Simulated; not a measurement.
Si on the 1x1 (101) surface of tetragonal HfO2 (a metastable polymorph) (cut with top plane O), one in a 2x1 cell, energies for each (46.0 Å²). Energies are against one atom in bulk silicon (not a free atom), without zero-point or thermal terms; each row is named by its start (#2, #3: further inequivalent places of a kind).

Host crystal: tetragonal HfO2, with a band gap (PBE, scalar-relativistic without spin-orbit coupling).

These are PBE (plane waves to 420 eV, PAW) values and carry that method's errors.

Slab: 37 atoms, 7.6 Å thick at the start under the adsorbate (thin: gaps and levels are the slab's own); k 3x3x1, smearing 0.01 eV, dipole-corrected; 16 atoms held, the rest relaxed; each run with such symmetry as its start has; spin-polarised, no spin-orbit, no U, no dispersion correction.

A negative adsorption energy means that the adsorbate is more stable on the surface than in its reference. Starts that drift may end in the same place. Heights count from the host atoms within 0.3 Å of the top one.

| starting site | E_ads (eV) | height (Å) | nearest host atom (Å) | bonded to | change of the vacuum step (eV) | lateral drift (Å) | moment (μB) |
|---|---|---|---|---|---|---|---|
| top O (the adsorbate broke or entered a bond of the host) | 1.84 | 0.43 | O 1.66 | 2 Hf + O | 0.55 | 0.5 | 2.0 |
| top O #2 (the adsorbate broke or entered a bond of the host) | 2.35 | 1.43 | O 1.76 | Hf + O | 0.61 | 0.8 | 2.0 |
| top Hf (the adsorbate broke or entered a bond of the host) | 2.47 | 0.96 | O 1.72 | Hf + O | 0.44 | 1.4 | 2.0 |
| over Hf at depth 1.0 Å | 3.33 | 1.23 | O 2.36 | Hf | 0.14 | 1.2 | 2.0 |
| over O at depth 1.5 Å (the adsorbate broke or entered a bond of the host) | 1.84 | 0.43 | O 1.66 | 2 Hf + O | 0.54 | 1.6 | 2.0 |
| hollow beside Hf (the adsorbate broke or entered a bond of the host) | 1.84 | 0.43 | O 1.66 | 2 Hf + O | 0.55 | 2.1 | 2.0 |
| hollow Hf-Hf-O-O-O over O at depth 1.8 Å | 3.33 | 1.23 | O 2.36 | Hf | 0.16 | 0.7 | 2.0 |
| bridge Hf-O (span 2.0 Å) (the adsorbate broke or entered a bond of the host) | 2.34 | 1.39 | O 1.75 | 2 Hf + O | 0.53 | 1.3 | 2.0 |
| bridge O-O (span 4.0 Å) (the adsorbate broke or entered a bond of the host) | 1.84 | 0.43 | O 1.66 | 2 Hf + O | 0.56 | 1.6 | 2.0 |
